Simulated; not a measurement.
## BeS under a change: uniaxial strain ε_zz = −1.00 %

Take BeS in the zinc blende structure (space group F-43m, No. 216; a = 4.838 Å) as the base. Axes: x, y, z lie along the cube axes.

One thing is altered: uniaxial strain ε_zz = −1.00 %, all other strain components held at zero; the atoms relax in the strained cell.

Method: PBEsol, PAW, cutoff 420 eV, no SOC. Settings: 12×12×12 k-points, 0.05 eV Fermi–Dirac smearing.

```csv
quantity,base,changed,shift
volume per atom,14.16 Å³,14.01 Å³,-0.142 Å³
space group,F-43m (No. 216),I-4m2 (No. 119),–
shortest interatomic distance,3.959 bohr,3.946 bohr,-0.013 bohr
energy relative to the base (free energy F),0 meV/atom,+0.7 meV/atom,+0.7 meV/atom
"pressure (mean of the normal stresses, compression positive)",-0.01 GPa,0.99 GPa,+0.994 GPa
band gap,2.91 eV,2.80 eV,-0.11 eV
gap character,–,"indirect, Γ → M",–
smallest direct gap,5.54 eV,5.53 eV,-0.01 eV
electron mass,"0.80 mₑ along k, 0.28 mₑ across (at X)","0.78 mₑ along k, 0.28 mₑ across (at X)",–
hole mass,–,"0.33 mₑ along z, 0.53 mₑ across (at Γ)",–
"valence-band top at Γ (three highest levels, from the VBM)","0.00, 0.00, 0.00 eV","0.00, -0.05, -0.05 eV",–
"stress (xx, yy, zz, yz, xz, xy; compression positive)",–,"(0.67, 0.67, 1.62, 0.00, 0.00, 0.00) GPa",–
```

Final structure:

```
BeS
1.0
    0.00000     2.41904     2.39485
    2.41904     0.00000     2.39485
    2.41904     2.41904     0.00000
Be S
1 1
Cartesian
  0.00000   0.00000   0.00000
  1.20952   1.20952   1.19742
```

Cost of the whole job for the changed cell (relaxation, final SCF and bands): roughly 9 core-seconds.

Masses are band curvatures over ±0.01 Å⁻¹ around the edge. Along k means along the line from Γ to the band edge. Stability against distortions was not tested. Labels are those of the standard path for the cell's own space group.
